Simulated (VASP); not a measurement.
**BAs: stress against strain**

BAs (zinc blende, F-43m, 13.966 Å³/atom and stress up to 0.01 GPa in the relaxed cell, cube axes along x, y and z) under an equal strain ε along x and y, with z held. PBE in VASP (plane waves, PAW), 600 eV, 12×12×12 Γ-centred mesh, Gaussian smearing 0.05 eV; ions are relaxed, or left where forces stay under 0.02 eV/Å, within the symmetry of each cell. Stress is positive for a compressed cell.

Here s stands for strain and y for stress xx.

| strain (%) | stress xx (GPa) |
|---|---|
| -1.50 | 5.31 |
| -1.00 | 3.46 |
| -0.50 | 1.69 |
| 0.00 | 0.00 |
| 0.50 | -1.62 |
| 1.00 | -3.17 |
| 1.50 | -4.65 |
| 3.00 | ? |

Task: Fit y against s with a straight line, and predict the withheld value at s = 3.00.

Result: Means: s 0, y 0.146. About the means, the sum of products is -23.225 and the sum of squares of s is 7.0000; the slope is their ratio. Least squares gives y = 0.146 - 3.3179·s. Residuals (row less fit): 0.187, -0.004, -0.115, -0.146, -0.107, 0.002, 0.181; standard error 0.151 (degrees of freedom: 5). The slope gives the elastic constants C11 + C12 = 332 ± 6 GPa (± standard error of the fit, which holds the terms cut off). At the withheld row, y = 0.146 - 3.3179 × 3.0 = -9.808 GPa. The calculation gives -8.69 GPa, 1.118 GPa above the prediction (8.0 % of the range of y in the table). The row lies outside the fitted rows, so this is an extrapolation. From the scatter of the fitted rows alone, a prediction at this place has a standard error of 0.235 GPa, so the miss is 4.8 times that.

A polynomial of degree 2 through the 12 other runs of the series gives -8.63 there, so most of the miss is curvature that the fit leaves out. Rows are the converged runs of the series near zero and its far end, less any whose ions stayed unrelaxed beside relaxed ones; series whose fitted rows scatter by over a few per cent of the range, as at a crossing or softening among them, aren't shown in this form. Most that stay on the fit to the last digits aren't either.
